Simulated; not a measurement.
the NiAs-type model of MoN (P6_3/mmc): the defect O_N

All values below come from PBE, PAW (plane waves to 420 eV). Set-up: 96-site cell; 4×4×3 shifted k-points; start: the N site; not converged in cell size; the relaxation kept the symmetry of the starting site; flagged in the runs: a host that isn't quite at rest in this cell.

Neighbours after relaxation, in Å: of the O atom: Mo 2.27, Mo 2.27, Mo 2.27, Mo 2.27, Mo 2.28, Mo 2.28.

```
charge         moment (μB)  largest move off a lattice site (Å)
------  ------------------  -----------------------------------
0       not spin-polarised                                 0.12
```

Flagged in the runs: a host that isn't quite at rest in this cell.

All states together cost around 50 core-minutes (rough).
